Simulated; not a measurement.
Band offset of BN/BeO (11-20) on BeO by the potential line-up, from a (11-20) superlattice of 7 layers of BN and 7 of BeO (both in the wurtzite type), in-plane lattice that of BeO; the cell holds B14N14Be14O14 (BN held in this type, which need not be the stable form). Offsets are the edge of BeO less that of BN.

Calculation: PBE (plane waves to 420 eV, PAW). No spin–orbit coupling; PBE gaps are too small against experiment. Its k-point mesh 5×6×2, Fermi–Dirac width 0.01 eV.

| quantity (eV) | BN | BeO |
|---|---|---|
| valence edge over the bulk's mean potential (PBE) | 7.967 | 3.816 |
| conduction edge over the same (PBE) | 13.167 | 11.269 |

In the superlattice the mean electrostatic potential energy in BeO lies +1.573 eV against that in BN (PBE).

Task: Work out the offsets and the type of alignment.

Result: Valence: 3.816 − (7.967) + (+1.573) = -2.578 eV. Conduction: 11.269 − (13.167) + (+1.573) = -0.325 eV. The junction is type II (staggered).
